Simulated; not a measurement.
**PBE against r2SCAN: HfN, Zr on a Hf site**

Start from a 16-atom supercell of HfN in the rock salt structure (space group Fm-3m, No. 225; a = 4.548 Å) at its relaxed geometry.

(Cell as relaxed with PBE.)

Levels (PAW): PBE (420 eV, no spin-orbit coupling); r2SCAN (500 eV, no SOC).

Each level relaxes its own structure.

Now apply this change: a neutral Zr on a Hf site, atoms relaxed at fixed cell, starting from a slightly rattled geometry.

| quantity | PBE | r2SCAN |
|---|---|---|
| pressure | 1.1 GPa | … |
| largest displacement of a host atom from its site in the perfect cell | 0.03 Å | … |

Q: Predict the r2SCAN column.

A: 
- pressure, r2SCAN: 1.5 GPa
- largest displacement of a host atom from its site in the perfect cell, r2SCAN: 0.03 Å

PBE's pressure lies 0.4 GPa below r2SCAN's; the two agree on the largest displacement of a host atom from its site in the perfect cell. Neither level is exact; r2SCAN is the comparison here, not a measurement.

In so small a cell the defect repeats every few ångströms: this is an ordered compound, not a dilute defect. All final runs are without spin polarisation. An odd electron count without spin: HfN.
